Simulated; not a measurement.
alpha cristobalite (1 0 0) on rock-salt SrO (1 1 0), 2 anions of the cut taken off so that formal charges cancel (film strained to the substrate, started from cuts of the bulks and a machine-learned relaxation)

A periodic stack without vacuum, alpha cristobalite (1 0 0) on rock-salt SrO (1 1 0), 2 anions of the cut taken off so that formal charges cancel (film strained to the substrate, started from cuts of the bulks and a machine-learned relaxation): substrate slab O16Sr16, film Si10O20, surface cells [[0, 2], [-1, 0]] and [[0, 1], [-1, 0]], film strained by +2.2 and +3.5 %, outermost planes OSr/OSr and O/O as cut, which need not be the usual terminations and can put a slab off its formula.

The start was prepared with a machine-learned potential, and the result is one local minimum, with the in-plane cell held and forces under 0.04 eV/Å; the film can end far from its bulk form.

All values below come from PBE (plane waves to 420 eV, PAW). No spin–orbit coupling; PBE gaps are too small against experiment. Its k-point mesh 3×5×1, Fermi–Dirac width 0.05 eV.

- interface area = 38.2 Å²
- period = 27.71 Å
- gaps between the outermost planes at the two interfaces = 1.12 and 0.94 Å
- Si–Sr contacts across the interfaces within 1.22 times the sum of covalent radii = 6, mean 3.36 Å
- O–Sr contacts across the interfaces within 1.22 times the sum of covalent radii = 6, mean 2.55 Å
- O–Si contacts across the interfaces within 1.22 times the sum of covalent radii = 2, mean 1.64 Å
- spin-polarised check at this geometry = falls back to no moment

```xyz
62
Lattice="7.3471 0.0001 0.0312 0.0000 5.1952 -0.0334 0.7320 0.2508 27.7166" Properties=species:S:1:pos:R:3 pbc="T T T"
O      4.9440     4.4335     0.1583
O      0.7802     4.4756     1.1789
O      2.6575     1.8848     2.5389
O      6.1459     1.8841     2.5388
O      0.7356     4.4937     4.4573
O      4.4001     4.4979     4.4734
O      6.2426     1.9107     6.2535
O      2.5417     1.9112     6.2477
O      4.3876     4.5210     8.1200
O      0.6984     4.5215     8.1250
O      2.5246     1.9324     9.9276
O      6.2502     1.9373     9.8988
O      0.9412     4.5311    12.1682
O      4.3890     4.5364    11.6470
O      6.2156     1.9215    13.1565
O      3.2108     1.9701    14.3665
Sr     2.4951     4.4863     2.6676
Sr     6.2760     4.4837     2.5335
Sr     4.3773     1.8608     0.7956
Sr     0.7579     1.8909     0.7340
Sr     6.2264     4.5090     6.2527
Sr     2.5518     4.5095     6.3010
Sr     0.7074     1.8974     4.4283
Sr     4.4023     1.9000     4.4615
Sr     2.5299     4.5366    10.0529
Sr     6.1294     4.5338     9.8560
Sr     4.3607     1.9241     8.1417
Sr     0.7150     1.9243     8.0953
Sr     6.0755     4.6166    13.3898
Sr     2.0386     4.4628    14.3831
Sr     0.6326     1.9526    11.7230
Sr     4.3044     1.9620    11.8947
Si     5.8999     4.3723    16.4151
Si     3.9928     1.7850    15.7902
O      7.2379     4.4121    15.5289
O      5.0109     2.9942    16.2021
O      4.7821     0.3127    15.8584
O      6.2510     4.5696    17.9979
O      2.7487     1.7232    16.8908
Si     5.7734     4.4121    21.4546
Si     2.1358     1.8359    18.4021
Si     3.9271     1.8205    20.9365
Si     7.6065     4.4423    18.9191
O      7.0693     4.3960    20.4548
O      4.9267     3.0389    21.3024
O      3.4279     1.9502    19.3884
O      4.7600     0.4440    21.1612
O      1.2509     5.7102    18.6883
O      6.3538     4.5297    22.9739
O      1.1347     3.1179    18.5155
O      2.5435     1.8606    21.8047
Si     5.7225     4.8379    26.2450
Si     2.0623     1.7449    23.3578
Si     4.1169     2.2632    25.6312
Si     7.6438     4.3580    23.9642
O      7.1870     4.5150    25.5354
O      4.6956     3.7969    25.5076
O      3.4237     1.8818    24.2239
O      5.4232     1.2387    25.8983
O      1.4106     5.4816    23.5818
O      0.9660     2.8865    23.7259
O      3.2246     2.1302    26.9396
```
